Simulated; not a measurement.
**Stackings of Zr-slab on GaN-ML**

Shifts are of the upper layer in fractions of its own cell; each row is held in its registry by symmetry or ends near it. The vacuum step is the top level less the bottom one. Sheets (the planes next to the gap being Ga/N below and Zr above; GaN-ML a predicted or substrate-bound sheet, here free; layers strained to one cell).

Calculation: PBE+D3(BJ) (plane waves to 420 eV, PAW). Scalar-relativistic, without spin–orbit coupling. A dipole correction is on.

```
registry and contact                                                                        space group  spacing (Å)  energy over the lowest (meV/Å²)  vacuum step (eV)
------------------------------------------------------------------------------------------  -----------  -----------  -------------------------------  ----------------
antiparallel, no shift, started at 3.1 Å; facing Zr atop N                                         P3m1         2.26                              3.3             +0.23
antiparallel, shifted by (1/3,2/3), started at 3.1 Å; facing atoms over hollows or bridges         P3m1         2.41                             65.8             -0.03
antiparallel, shifted by (2/3,1/3), started at 3.1 Å; facing Zr atop Ga                            P3m1         3.50                            112.9             +0.31
parallel, no shift, started at 3.1 Å; facing Zr atop Ga                                            P3m1         3.43                            111.2             +0.37
parallel, shifted by (1/3,2/3), started at 3.1 Å; facing Zr atop N                                 P3m1         2.24                              0.0             +0.40
parallel, shifted by (2/3,1/3), started at 3.1 Å; facing atoms over hollows or bridges             P3m1         2.46                             77.3             -0.21
```
